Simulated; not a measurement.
We consider Be3N2 (P6₃/mmc, No. 194, 10 atoms in the cell; start mp-6977; the hexagonal β phase; the α phase is cubic), described by G0W0@PBEsol (hard PAW, contour deformation).

The same calculation (at the PBEsol cell, 6.765 Å³/atom) with different numerical settings; throughout: response cutoff 100 eV, empty bands 282:

| run | k mesh | quasiparticle gap on the mesh (eV) | quasiparticle gap at Γ (eV) | rough time |
|---|---|---|---|---|
| 1 | 6×6×2 | 4.689 | 7.829 | 10 core-min |
| 2 | 9×9×2 | 4.863 | 7.826 | 50 core-min |
| 3 | 12×12×2 | 4.687 | 7.824 | 2 core-h |

In the column quasiparticle gap at Γ (eV) the first row differs from the last by +0.005 and the next to last by +0.002.

The quasiparticle gap on the mesh is taken between the k-points of each mesh only. The lowest conduction state found is at M (0, 1/2, 0), which the 6×6×2 and 12×12×2 meshes contain and the 9×9×2 mesh misses. The larger gap in run 2 comes from this sampling, not from a change in the quasiparticle corrections.

The last row is no converged limit: other settings stay fixed.

A start named mp-… is a Materials Project structure, which need not be a measured phase.

The program is a code for electronic structure.
